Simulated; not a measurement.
## How far PBE and r2SCAN part for TaSi2, uniaxial stress, 2 GPa tension along x

Start from TaSi2 (space group P6_222, No. 180; a = 4.803 Å, c = 6.603 Å). Axes: x lies along a and z along c of the hexagonal cell.

(Cell as relaxed with PBE.)

Levels (PAW): PBE (420 eV, no spin-orbit coupling); r2SCAN (500 eV, no spin-orbit coupling).

Each level relaxes its own structure.

| base | PBE | r2SCAN |
|---|---|---|
| volume per atom | 14.66 Å³ | 14.40 Å³ |
| lattice parameter a | 4.803 Å | 4.776 Å |
| band gap | zero | zero |

Now apply this change: uniaxial stress, 2 GPa tension along x; all other stress components relax to zero.

```csv
quantity,PBE,r2SCAN
energy relative to the base (free energy F),+0.6 meV/atom,?
volume per atom,14.72 Å³,?
```

Q: Predict the r2SCAN column.

A: 
- energy relative to the base (free energy F), r2SCAN: +0.5 meV/atom
- volume per atom, r2SCAN: 14.46 Å³

PBE's volume per atom lies 0.26 Å³ above r2SCAN's (1.8 %). Neither level is exact; r2SCAN is the comparison here, not a measurement.

Without a gap, meshes like the base's 11×11×7 leave anisotropic stresses uncertain by several tenths of a GPa, and small strain energies with them. Load acts through the strain it causes; cell and atoms are relaxed under it. Beyond what the load breaks, stability against distortions was not tested. The final runs are not spin-polarised. An odd electron count without spin: TaSi2.
